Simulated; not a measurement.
Start of a relaxation of bcc V (0 0 1) on germanium (0 0 1) (film strained to the substrate, started from cuts of the bulks and a machine-learned relaxation; slabs Ge12 and V16, which can lie off the formulas), prepared with a machine-learned potential:

```xyz
28
Lattice="4.0729 0.0000 -0.0949 0.0000 4.0729 -0.0491 0.9808 0.2823 28.5280" Properties=species:S:1:pos:R:3 pbc="T T T"
Ge     3.3969     2.6609     0.9407
Ge     1.3847     4.6293     0.9755
Ge     1.7093     1.8385     4.6609
Ge     3.7285     1.5230     3.2355
Ge     3.7795     3.9675     7.4485
Ge     1.7134     3.8967     6.0636
Ge     1.7850     2.0361    10.3974
Ge     3.7979     1.9574     8.9119
Ge     3.8039     3.5980    13.1220
Ge     1.7492     4.0972    11.8176
Ge     2.0753     2.7017    15.4598
Ge     4.1337     0.7265    15.4396
V      4.1752     0.7542    18.5363
V      2.1389     2.7892    18.5638
V      4.1485     2.7669    16.9886
V      2.1183     0.7092    17.0505
V      4.2356     0.8118    21.6937
V      2.1991     2.8485    21.7170
V      4.2031     2.8245    20.0995
V      2.1667     0.7878    20.1707
V      4.3033     0.8430    24.8332
V      2.2669     2.8800    24.8561
V      4.2699     2.8659    23.2400
V      2.2334     0.8301    23.3120
V      4.3633     0.8705    27.9336
V      2.3197     2.8863    27.9645
V      4.3322     2.8875    26.3891
V      2.2964     0.8506    26.4589
```

Computed with PBE (plane waves to 420 eV, PAW). Spin–orbit coupling is left out; the runs are not spin-polarised. Its k-point mesh 8×8×1, Fermi–Dirac width 0.05 eV.

Held fixed: cell quantities a, b, gamma; free forces relaxed under 0.04 eV/Å.

Question: What does it relax into, and how much energy is released?

Answer: The energy falls by 0.608 eV, and the end has space group P1.

```xyz
28
Lattice="4.0739 0.0014 0.0284 0.0000 4.0730 -0.0449 1.8505 0.3144 28.7805" Properties=species:S:1:pos:R:3 pbc="T T T"
Ge     3.1629     2.7196     1.1034
Ge     0.9365     4.6606     1.0693
Ge     2.0176     1.7203     4.7423
Ge     4.0665     1.6869     3.2778
Ge     4.0281     3.7900     7.6346
Ge     2.0018     3.7739     6.1780
Ge     1.9677     1.7852    10.5274
Ge     4.0155     1.7694     9.0991
Ge     3.9778     3.8369    13.4566
Ge     1.9528     3.8369    11.9631
Ge     3.0327     2.7884    15.6159
Ge     4.8804     0.8468    15.6520
V      4.9466     0.8312    18.8866
V      2.9286     2.8602    18.8491
V      5.0271     2.8958    17.3162
V      2.8601     0.7726    17.3244
V      4.9453     0.8570    21.9941
V      2.9108     2.8894    21.9567
V      4.9515     2.8810    20.3798
V      2.9122     0.8362    20.3882
V      4.9410     0.8937    25.1576
V      2.9064     2.9218    25.1209
V      4.9466     2.9096    23.5435
V      2.9073     0.8690    23.5524
V      4.8666     0.9730    28.2205
V      2.9599     2.9222    28.1854
V      4.9465     2.9488    26.6508
V      2.8905     0.9047    26.6599
```
